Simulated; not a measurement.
The parent structure is TaN in the rock salt structure (space group Fm-3m, No. 225).

```
TaN
1.0
    0.00000     2.20852     2.20852
    2.20852     0.00000     2.20852
    2.20852     2.20852     0.00000
N Ta
1 1
Direct
  0.00000   0.00000   0.00000
  0.50000   0.50000   0.50000
```

Cartesian axes are those of the cell as printed.

The values are results of PBE (PAW; 420 eV plane waves; without spin-orbit coupling), not measurements.

Base values:

Volume per atom: 10.77 Å³

Modification: biaxial strain +0.36 %, plane normal [001], relaxed out of plane (Cartesian); in-plane vectors clamped, the third vector and the atoms free.

Question: Predict the new energy relative to the base.

Answer: The energy increases by 0.7 meV/atom.

Question: Predict the new volume per atom.

Answer: The volume per atom goes up by 0.06 Å³ (10.77 Å³ → 10.83 Å³).

Without a gap, meshes like the base's 18×18×18 leave anisotropic stresses uncertain by several tenths of a GPa, and small strain energies with them. Whether these cells are dynamically stable was not tested. All final runs are without spin polarisation. This is not the structure that TaN has at room temperature and ambient pressure.
